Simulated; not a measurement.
# A computed series for KCl: thickness series

The reference is KCl in the rock salt structure (space group Fm-3m, No. 225).

```
KCl
1.0
    0.00000     3.12185     3.12185
    3.12185     0.00000     3.12185
    3.12185     3.12185     0.00000
Cl K
1 1
Direct
  0.00000   0.00000   0.00000
  0.50000   0.50000   0.50000
```

Cartesian axes are those of the cell as printed.

Free-standing slabs (2 atom(s) a layer) normal to the z axis with 15 Å of vacuum; in-plane cell held at bulk.

All numbers come from PBEsol (PAW; 420 eV plane waves; spin-orbit coupling left out).

Notes on the quantities. layer's space group: with vacuum.

```tsv
case	gap character	shortest interatomic distance	layer's space group	band gap	thickness between the outermost nuclei
base	–	3.122 Å	–	5.10 eV	–
1 layer	indirect, M → Γ	3.122 Å	P4/mmm (No. 123)	4.81 eV	–
2 layers	direct at Γ	3.081 Å	P4/nmm (No. 129)	5.01 eV	3.13 Å
3 layers	direct at Γ	3.093 Å	P4/mmm (No. 123)	5.00 eV	6.26 Å
4 layers	direct at Γ	3.088 Å	P4/nmm (No. 129)	5.02 eV	9.37 Å
5 layers	direct at Γ	3.086 Å	P4/mmm (No. 123)	5.03 eV	12.49 Å
6 layers	direct at Γ	3.087 Å	P4/nmm (No. 129)	5.03 eV	15.62 Å
7 layers	direct at Γ	3.087 Å	P4/mmm (No. 123)	…	18.74 Å
```

Task: What belongs in the blanks?

Result: 
- 7 layers, band gap: 5.04 eV

Whether these cells are dynamically stable was not tested. Labels are those of the standard path for the cell's own space group.
